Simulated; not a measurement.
Data:

```
CELL_PARAMETERS angstrom
      0.04225     2.42467     2.36251
      2.42467     0.04225     2.36251
      2.46692     2.46692     0.00000
ATOMIC_POSITIONS crystal
  B  0.00155 0.00155 0.99845
  As 0.24845 0.24845 0.25155
```

The numbers are results of PBE with spin-orbit coupling, rigid bands (plane waves, PAW), not measurements. Condition of this run: uniaxial stress along [110] of -9.6 GPa (compression positive) (the target of the relaxation). How the cell was made: cell and atoms relaxed with PBEsol, then loaded as said.

### Question
What conductivity effective mass do dilute electrons have at 300 K?

### Answer
0.24 (x), 0.24 (y), 3.1 (z) mₑ.

### Question
What conductivity effective mass do dilute holes have at 300 K?

### Answer
0.30 (x), 0.30 (y), 0.32 (z) mₑ.

### Question
And the band gap?

### Answer
0.71 eV at this level; semilocal functionals usually fall short of the measured gap.

Rigid bands, one relaxation time for all states, no polarons. The masses come from the diagonal of the conductivity tensor along Cartesian x, y and z. Under this stress x and y are not principal axes: electrons are much lighter along [110] than along [1-10]. Geometry: cell and atoms relaxed with PBEsol.
